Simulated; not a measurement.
Cost and result by functional for the adsorption energy of SiH3 on the 1x1 (110) surface of 3C silicon carbide (cut with top plane C + Si), one in a 2x2 cell, started at the site 'over Si at depth 1.5 Å', in the program (plane waves, PAW). Single points on the PBE structure, on one kind of machine; costs are rough ratios of the slab run's core time (references not counted) to the cheapest single point. r2SCAN's cost holds its higher cutoff (500 against 420 eV). Differences are taken against r2SCAN for comparison alone: no measured value is at hand, so the table doesn't rank accuracy.

Host crystal: 3C silicon carbide, with a band gap (PBE, scalar-relativistic without spin-orbit coupling).

Model: 52-atom slab, 7.7 Å thick at the start under the adsorbate (thin: gaps and levels are the slab's own), 3x3x1 mesh, Fermi-Dirac 0.01 eV, dipole correction, 24 atoms held, the rest relaxed; no symmetry held; spin-polarised, no spin-orbit, no U, no dispersion correction. The slab shows no gap over 0.04 eV on its mesh. The starting moment vanished. At the end it is bonded to C. In PBE it is, or lies within 0.03 eV of, the lowest of the starts that converged. These notes are the PBE run's. RPBE: The program's check for a lower electronic state was not made. r2SCAN: The program's check for a lower electronic state was not made. Adsorption energies are against SiH4(g) − ½ H2(g). A negative adsorption energy means that the adsorbate is more stable on the surface than in its reference.

| functional | relative cost | adsorption energy (eV) | less r2SCAN (eV) |
|---|---|---|---|
| RPBE | 1 | -0.93 | 0.32 |
| r2SCAN | 1 | -1.25 | 0.00 |
| PBE (the relaxed run's value) | – | -1.23 | 0.02 |

The values span 0.32 eV, while the single points' costs differ by a factor of roughly 1. Differences are of unrounded values.

The program is a code for electronic structure.
